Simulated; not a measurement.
# AgI, point defects

Start from a 16-atom supercell of AgI in the zinc blende structure (space group F-43m, No. 216) at its relaxed geometry.

```
CELL_PARAMETERS angstrom
      0.00000     6.62833     6.62833
      6.62833     0.00000     6.62833
      6.62833     6.62833     0.00000
ATOMIC_POSITIONS crystal
  I  0.37500 0.37500 0.37500
  I  0.37500 0.37500 0.87500
  I  0.37500 0.87500 0.37500
  I  0.37500 0.87500 0.87500
  I  0.87500 0.37500 0.37500
  I  0.87500 0.37500 0.87500
  I  0.87500 0.87500 0.37500
  I  0.87500 0.87500 0.87500
  Ag 0.00000 0.00000 0.00000
  Ag 0.00000 0.00000 0.50000
  Ag 0.00000 0.50000 0.00000
  Ag 0.00000 0.50000 0.50000
  Ag 0.50000 0.00000 0.00000
  Ag 0.50000 0.00000 0.50000
  Ag 0.50000 0.50000 0.00000
  Ag 0.50000 0.50000 0.50000
```

One neutral defect a cell, atoms relaxed at fixed cell.

Method: PBE (plane waves to 420 eV, PAW, scalar-relativistic without spin-orbit coupling).

| case | largest displacement of a host atom from its site in the perfect cell | pressure |
|---|---|---|
| perfect supercell | – | 0.0 GPa |
| Rh on a Ag site | 0.20 Å | -0.6 GPa |
| H interstitial (started 2.87 Å from the nearest host atom) | … | 0.1 GPa |
| I vacancy, symmetric start | 0.13 Å | 0.1 GPa |
| Sb on a I site, symmetric start | 0.16 Å | -0.5 GPa |
| Ag vacancy, symmetric start | 0.11 Å | -0.8 GPa |

Task: Some entries are withheld; estimate them.

Result: 
- H interstitial (started 2.87 Å from the nearest host atom), largest displacement of a host atom from its site in the perfect cell: 0.02 Å

Other magnetic orders, which the real material may have, were not ruled out. The cell is small, so the values are those of an ordered compound at a high defect concentration; dilute-limit values will differ. The mesh was chosen for an insulator and is coarse for the gapless case. Defects with a symmetric start kept the site's symmetry and may sit on a saddle; the others started slightly shaken. Starting moments died away, wholly or in part, for I vacancy and Ag vacancy; another magnetic solution may exist.

The program is an electronic-structure code.
